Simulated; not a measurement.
## How far PBE and PBEsol part for B, P = 7.5 GPa

Start from B (space group Cmce, No. 64; a = 2.938 Å, b = 5.324 Å, c = 3.264 Å).

(Cell as relaxed with PBE. It is a hypothetical phase at these pressures, with four atoms in the primitive cell; ordinary boron is built of B₁₂ icosahedra and is a semiconductor.)

Levels (PAW): PBE (420 eV, no SOC); PBEsol (420 eV, scalar-relativistic without spin-orbit coupling).

Each level relaxes its own structure.

```tsv
base	PBE	PBEsol
volume per atom	6.38 Å³	6.30 Å³
band gap	zero	zero
```

Perturbation: cell and atoms relaxed at P = 7.5 GPa.

| quantity | PBE | PBEsol |
|---|---|---|
| volume per atom | 6.21 Å³ | … |
| band gap | zero | … |

Task: Given the PBE results, estimate those of PBEsol.

Result: 
- volume per atom, PBEsol: 6.14 Å³
- band gap, PBEsol: zero

PBE's volume per atom lies 0.07 Å³ above PBEsol's (1.2 %); the two agree on the band gap. Neither level is exact; PBEsol is the comparison here, not a measurement.

Each relaxation kept the symmetry of its starting cell; stability was not tested.
